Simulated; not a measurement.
Structures of equal composition on the (111)B surface of zinc-blende CdTe (Te plane on top): 2x2 Si adatom at H3; 2x2 Si adatom at T4. The slabs share one bottom face, and each structure is named by its start. These are constructed structures in small cells; real faces may alloy, dewet or reconstruct in larger ones, and not all known structures of the face are among them. Slabs of about 16 Å with all that they carry, Fermi-Dirac smearing of 0.025 eV. Bottom of the slabs: H caps. Relaxed from the named starts with such symmetry as they have, on meshes of like density; energies extrapolated to zero smearing; no spin-orbit coupling, no U. Spin-polarised runs, if any, are marked in brackets, and their order is one that fits the cell; the others ran without spin. Where a second, spin-polarised start was run, the lower counts.

Host crystal: zinc-blende CdTe, with a band gap (PBE, scalar-relativistic without spin-orbit coupling).

The numbers are results of PBE (plane waves to 420 eV, PAW), not measurements.

Task: Rank these by energy per 1x1 cell (lowest first), as PBE gives it.

Result: 2x2 Si adatom at T4 (0.000 eV, gap 1.07 eV on the mesh), 2x2 Si adatom at H3 (0.020 eV, gap 0.76 eV on the mesh)
